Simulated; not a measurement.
# C, point defects

The reference is a 16-atom supercell of C in the diamond structure (space group Fd-3m, No. 227) at its relaxed geometry.

```
C
1.0
    0.00000     3.57162     3.57162
    3.57162     0.00000     3.57162
    3.57162     3.57162     0.00000
C
16
Cartesian
  1.78581   1.78581   1.78581
  3.57162   3.57162   1.78581
  3.57162   1.78581   3.57162
  5.35742   3.57162   3.57162
  1.78581   3.57162   3.57162
  3.57162   5.35742   3.57162
  3.57162   3.57162   5.35742
  5.35742   5.35742   5.35742
  2.67871   2.67871   2.67871
  4.46452   4.46452   2.67871
  4.46452   2.67871   4.46452
  6.25033   4.46452   4.46452
  2.67871   4.46452   4.46452
  4.46452   6.25033   4.46452
  4.46452   4.46452   6.25033
  6.25033   6.25033   6.25033
```

One neutral defect a cell, atoms relaxed at fixed cell.

Computed with PBE/PAW, no SOC, earlier PAW set.

```tsv
variant	largest displacement of a host atom from its site in the perfect cell	pressure
perfect supercell	–	0.0 GPa
Ru on a C site, symmetric start	0.20 Å	69.3 GPa
Li interstitial (started 1.46 Å from the nearest host atom), symmetric start	0.07 Å	30.9 GPa
Se on a C site	0.22 Å	66.5 GPa
B on a C site	?	?
C vacancy, symmetric start	0.11 Å	-0.4 GPa
```

### Question
Some entries are withheld; estimate them.

### Answer

- B on a C site, largest displacement of a host atom from its site in the perfect cell: 0.03 Å
- B on a C site, pressure: 8.3 GPa

Other magnetic orders, which the real material may have, were not ruled out. The cell is small, so the values are those of an ordered compound at a high defect concentration; dilute-limit values will differ. A case with no gap was solved on a k-mesh chosen for an insulator, which is coarse for it. Defects with a symmetric start could not fall below their starting symmetry and may sit on a saddle (the Li interstitial rose from R3m to F-43m, a site of full tetrahedral symmetry); the others started slightly shaken. Starting moments died away, wholly or in part, for Ru on a C site, Li interstitial (started 1.46 Å from the nearest host atom), Se on a C site and B on a C site and more; another magnetic solution may exist.
